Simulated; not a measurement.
Adsorption energy and surface dipole of Br on the 1x1 (0001) surface of hexagonal WC (cut with top plane W), one in a 2x2 cell, started at the site 'bridge W-W (span 2.9 Å)', worked from the runs' numbers; total energies count from the potentials' own zero.

All values below come from RPBE, at the PBE geometry (plane waves to 420 eV, PAW).

Model: 29-atom slab, 8.4 Å thick at the start under the adsorbate (thin: gaps and levels are the slab's own), 6x6x1 mesh, Fermi-Dirac 0.1 eV, dipole correction, single point; on the structure that PBE left under its start's symmetry; no spin, no spin-orbit, no U, no dispersion correction. At the end it is bonded to 3 W. In PBE it is, or lies within 0.03 eV of, the lowest of the starts that converged; the order may differ at this level.

| quantity | value |
|---|---|
| slab with the adsorbate | -172170.548 eV |
| clean slab, same cell and mesh | -169378.806 eV |
| reference, ½ Br2(g) | -2789.475 eV |
| area of the cell | 29.58 Å² |
| change of the step from the bottom to the top vacuum level | -1.109 eV |

What is the adsorption energy against this reference?

E(slab + adsorbate) − E(slab) − E(reference) = -2.27 eV, so in this state the adsorbate is more stable than in the reference, at a coverage of 3.38 a nm².

What dipole does adsorption add to the slab along the outward normal (Helmholtz relation, ε₀ = 0.005526 e/(V·Å))?

p = −ε₀·A·ΔV = 0.181 e·Å = 0.87 D; its positive end points to the vacuum, which lowers the vacuum level.
